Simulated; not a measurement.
An input for (PbSe)6/(SnSe)6 rock salt (001) superlattice on SnSe (SnSe held in this type, which need not be the stable form):

Input:
```yaml
crystal:
  lattice:
    - [4.288639783, 0.0, 0.0]
    - [0.0, 4.288639783, 0.0]
    - [0.0, 0.0, 37.112052508]
  atoms:
    - { symbol: Pb, position: [0.0, 0.0, 0.0] }
    - { symbol: Se, position: [0.5, 0.5, 0.0] }
    - { symbol: Pb, position: [0.5, 0.5, 0.0850505] }
    - { symbol: Se, position: [0.0, 0.0, 0.0850505] }
    - { symbol: Pb, position: [0.0, 0.0, 0.170101] }
    - { symbol: Se, position: [0.5, 0.5, 0.170101] }
    - { symbol: Pb, position: [0.5, 0.5, 0.2551515] }
    - { symbol: Se, position: [0.0, 0.0, 0.2551515] }
    - { symbol: Pb, position: [0.0, 0.0, 0.340202] }
    - { symbol: Se, position: [0.5, 0.5, 0.340202] }
    - { symbol: Pb, position: [0.5, 0.5, 0.4252525] }
    - { symbol: Se, position: [0.0, 0.0, 0.4252525] }
    - { symbol: Sn, position: [0.0, 0.0, 0.5085859] }
    - { symbol: Se, position: [0.5, 0.5, 0.5085859] }
    - { symbol: Sn, position: [0.5, 0.5, 0.590202] }
    - { symbol: Se, position: [0.0, 0.0, 0.590202] }
    - { symbol: Sn, position: [0.0, 0.0, 0.6718182] }
    - { symbol: Se, position: [0.5, 0.5, 0.6718182] }
    - { symbol: Sn, position: [0.5, 0.5, 0.7534343] }
    - { symbol: Se, position: [0.0, 0.0, 0.7534343] }
    - { symbol: Sn, position: [0.0, 0.0, 0.8350505] }
    - { symbol: Se, position: [0.5, 0.5, 0.8350505] }
    - { symbol: Sn, position: [0.5, 0.5, 0.9166667] }
    - { symbol: Se, position: [0.0, 0.0, 0.9166667] }
basis:
  ecutwfc: 420
  ecutrho_ratio: 4
  xc_grid: 2
kpoints:
  mp_grid: { grid: [7, 7, 1] }
hamiltonian:
  xc: pbe
  dispersion: none
  pseudopotentials: { kind: paw }
scf:
  n_extra_bands: 24
  occupations: { method: fermi_dirac, width: 0.01 }
output:
  forces: true
  stress: true
  eigenstates:
    kpoints:
      - [0, 0, 0]
      - [0, 0, 0.5]
      - [0.5, 0.5, 0]
      - [0.5, 0, 0]
      - [0, 0.5, 0]
    e_range: [-4.0, 6.0]
    localisation: true
relax:
  f_tol: 0.02
  max_steps: 60
  cell: { fix: [a, b, angles], stress_tol: 0.08 }
```

Level of theory: PBE (plane waves to 420 eV, PAW). Scalar-relativistic, without spin–orbit coupling. Its k-point mesh 7×7×1, Fermi–Dirac width 0.01 eV.

Question: What does the end of the output print (band table and long remarks left out, numbers rounded to eight decimals)?

Answer: 
```
SCF converged after 6 iterations
Free energy (F): -173224.501018 eV
Harris-Foulkes:  -173224.501018 eV  (|F-HF|=2.91e-11)
Internal energy: -173224.501018 eV  (E = F + TS)
E sigma→0 (E₀):  -173224.501018 eV
Fermi energy:    9.115359 eV
--- Per-component energies (eV) ---
  E_band       = -5462.252635
  E_kinetic    = 4253.409465
  E_local      = -41611.330662  (includes V_loc(G=0)·N_el)
  E_nonlocal   = -5247.155251
  E_hartree    = 20576.343413
  E_xc         = -4879.290903
  E_vxc        = -2556.450894  (∫ρ·V_xc dr)
  E_paw        = -110151.140536  (= ΣΔE_a)
  E_vpaw       = -1453.405751  (= ΣTr[D̂ρ^β])
  E_aug_tail   = -0.006690  (compensation charges beyond the density's cutoff)
  E_ewald      = -36165.329856
  E_smearing   = 0.000000  (= −TS)
  E_closure    = 0.000000  (closes the sum)
  Σ components = -173224.501018   (vs F -173224.501018, Δ=0.00e0)
--- Forces (eV/Å), atoms counted from 1 ---
  atom   1  Pb     0.00000000     0.00000000    -0.00013618
  atom   2  Se     0.00000000     0.00000000    -0.00212620
  atom   3  Pb    0.00000000    0.00000000     0.00356704
  atom   4  Se    0.00000000    0.00000000     0.00071954
  atom   5  Pb     0.00000000     0.00000000    -0.00220379
  atom   6  Se     0.00000000     0.00000000    -0.00184246
  atom   7  Pb    0.00000000    0.00000000     0.00220379
  atom   8  Se    0.00000000    0.00000000     0.00184246
  atom   9  Pb     0.00000000     0.00000000    -0.00356704
  atom  10  Se     0.00000000     0.00000000    -0.00071954
  atom  11  Pb    0.00000000    0.00000000     0.00013618
  atom  12  Se    0.00000000    0.00000000     0.00212620
  atom  13  Sn     0.00000000     0.00000000    -0.00112117
  atom  14  Se    0.00000000    0.00000000     0.00451528
  atom  15  Sn     0.00000000     0.00000000    -0.00433951
  atom  16  Se     0.00000000     0.00000000    -0.00540215
  atom  17  Sn    0.00000000    0.00000000     0.00586338
  atom  18  Se    0.00000000    0.00000000     0.00795906
  atom  19  Sn     0.00000000     0.00000000    -0.00586338
  atom  20  Se     0.00000000     0.00000000    -0.00795906
  atom  21  Sn    0.00000000    0.00000000     0.00433951
  atom  22  Se    0.00000000    0.00000000     0.00540215
  atom  23  Sn    0.00000000    0.00000000     0.00112117
  atom  24  Se     0.00000000     0.00000000    -0.00451528
  max |Σ_I F_I| component: 5.20e-18 eV/Å
--- Stress (GPa, compression-positive) ---
        1.773691      0.000000      0.000000
       0.000000       1.773691      0.000000
       0.000000      0.000000      -0.008351
  P = ⅓ Tr σ = 1.1797 GPa (11.797 kbar)
--- Relaxed structure (3 steps of the walk, 3 accepted, 1 SCFs on fresh bases) ---
  F+E_penalty+E_count = -173224.50101788 eV   max|allowed force component| = 7.959e-3 eV/Å   (the final SCF, on the basis selected at the relaxed cell)
  cell:  # Å, volume = 679.4191 Å³
    - [4.28863978, 0.0, 0.0]
    - [0.0, 4.28863978, 0.0]
    - [0.0, 0.0, 36.94014540]
  atoms:
    - { symbol: Pb, position: [0.0, 0.0, 0.00143188] }
    - { symbol: Se, position: [0.50000000, 0.50000000, 0.00036287] }
    - { symbol: Pb, position: [0.50000000, 0.50000000, 0.08556980] }
    - { symbol: Se, position: [0.0, 0.0, 0.08593508] }
    - { symbol: Pb, position: [0.0, 0.0, 0.17045304] }
    - { symbol: Se, position: [0.50000000, 0.50000000, 0.17012334] }
    - { symbol: Pb, position: [0.50000000, 0.50000000, 0.25479948] }
    - { symbol: Se, position: [0.0, 0.0, 0.25512917] }
    - { symbol: Pb, position: [0.0, 0.0, 0.33968272] }
    - { symbol: Se, position: [0.50000000, 0.50000000, 0.33931744] }
    - { symbol: Pb, position: [0.50000000, 0.50000000, 0.42382064] }
    - { symbol: Se, position: [0.0, 0.0, 0.42488965] }
    - { symbol: Sn, position: [0.0, 0.0, 0.50744073] }
    - { symbol: Se, position: [0.50000000, 0.50000000, 0.50804301] }
    - { symbol: Sn, position: [0.50000000, 0.50000000, 0.58957438] }
    - { symbol: Se, position: [0.0, 0.0, 0.58943241] }
    - { symbol: Sn, position: [0.0, 0.0, 0.67162367] }
    - { symbol: Se, position: [0.50000000, 0.50000000, 0.67173558] }
    - { symbol: Sn, position: [0.50000000, 0.50000000, 0.75362884] }
    - { symbol: Se, position: [0.0, 0.0, 0.75351694] }
    - { symbol: Sn, position: [0.0, 0.0, 0.83567814] }
    - { symbol: Se, position: [0.50000000, 0.50000000, 0.83582011] }
    - { symbol: Sn, position: [0.50000000, 0.50000000, 0.91781179] }
    - { symbol: Se, position: [0.0, 0.0, 0.91720951] }
```

Cost: roughly 5 core-minutes.
